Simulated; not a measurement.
A computed series for Li: response to strain

Base system: Li in the bcc (W type) structure (space group Im-3m, No. 229; a = 3.4348 Å; relaxed with 0.1 eV smearing). Axes: x, y, z lie along the cube axes.

Strains are applied to the cell and any free atomic positions relax; under biaxial strain the out-of-plane vector relaxes too.

Levels (PAW, earlier PAW set): PBE (420 eV, spin-orbit coupling left out); r2SCAN (500 eV, spin-orbit coupling left out).

The base cell above is that of PBE; each level relaxes its own structures.

Notes on the quantities. energy relative to the base: free energy F.

```json
[
 {"case": "biaxial strain −2.19 %, plane normal [001], relaxed out of plane", "energy relative to the base, PBE": "+0.1 meV/atom", "energy relative to the base, r2SCAN": "+0.2 meV/atom"},
 {"case": "biaxial strain +0.68 %, plane normal [001], relaxed out of plane", "energy relative to the base, PBE": "0.0 meV/atom", "energy relative to the base, r2SCAN": "0.0 meV/atom"},
 {"case": "biaxial strain +0.76 %, plane normal [001], relaxed out of plane", "energy relative to the base, PBE": "0.0 meV/atom", "energy relative to the base, r2SCAN": "0.0 meV/atom"},
 {"case": "biaxial strain −0.46 %, plane normal [111], relaxed out of plane", "energy relative to the base, PBE": "+0.1 meV/atom", "energy relative to the base, r2SCAN": "+0.1 meV/atom"},
 {"case": "isotropic strain +5.60 %", "energy relative to the base, PBE": "+22 meV/atom", "energy relative to the base, r2SCAN": "+21 meV/atom"},
 {"case": "uniaxial strain ε_yy = −5.68 %", "energy relative to the base, PBE": "+3.4 meV/atom", "energy relative to the base, r2SCAN": "+3.3 meV/atom"},
 {"case": "uniaxial strain ε_yy = −1.11 %", "energy relative to the base, PBE": "+0.1 meV/atom", "energy relative to the base, r2SCAN": "+0.1 meV/atom"},
 {"case": "uniaxial strain ε_yy = −0.74 %", "energy relative to the base, PBE": "+0.1 meV/atom", "energy relative to the base, r2SCAN": "+0.1 meV/atom"},
 {"case": "strain tensor (xx, yy, zz, yz, xz, xy) = (+0.32, −1.71, +0.12, +0.86, −0.48, −0.10) %", "energy relative to the base, PBE": "+0.5 meV/atom", "energy relative to the base, r2SCAN": "+0.5 meV/atom"},
 {"case": "tensor shear ε_xz = +0.63 %", "energy relative to the base, PBE": "+0.1 meV/atom", "energy relative to the base, r2SCAN": "+0.1 meV/atom"},
 {"case": "strain tensor (xx, yy, zz, yz, xz, xy) = (−0.06, +2.07, −1.02, −0.02, +1.14, −0.85) %", "energy relative to the base, PBE": "+0.7 meV/atom", "energy relative to the base, r2SCAN": "+0.7 meV/atom"}
]
```

The two levels differ by at most about 0.6 meV/atom. Near ties aside, they put the cases in the same order.

Stability against distortions was not tested.
